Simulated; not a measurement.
Band offset of LiBr/NaCl (001) on LiBr by the potential line-up, from a (001) superlattice of 6 layers of LiBr and 6 of NaCl (both in the rock salt type), in-plane lattice that of LiBr; the cell holds Li6Br6Na6Cl6. Offsets are the edge of NaCl less that of LiBr.

Levels used, each named beside its values: PBE (plane waves to 420 eV, PAW); HSE06 (plane waves to 420 eV, PAW). Geometries and values that name no level are of the first. Scalar-relativistic, without spin–orbit coupling; PBE gaps are too small against experiment. Its k-point mesh 6×6×1, Fermi–Dirac width 0.01 eV. HSE06 ran on meshes of its own (5×5×4); its edges and gaps are taken over the mesh and over extra points off it, mostly where PBE has its edges.

```json
[
 {"quantity (eV)": "valence edge over the bulk's mean potential (HSE06)", "LiBr": "-0.120", "NaCl": "-1.852"},
 {"quantity (eV)": "conduction edge over the same (HSE06)", "LiBr": "6.011", "NaCl": "4.689"}
]
```

In the superlattice the mean electrostatic potential energy in NaCl lies +0.548 eV against that in LiBr (PBE).

Problem. Work out the offsets and the type of alignment.

Solution. Valence: -1.852 − (-0.120) + (+0.548) = -1.18 eV. Conduction: 4.689 − (6.011) + (+0.548) = -0.77 eV. The junction is type II (staggered).
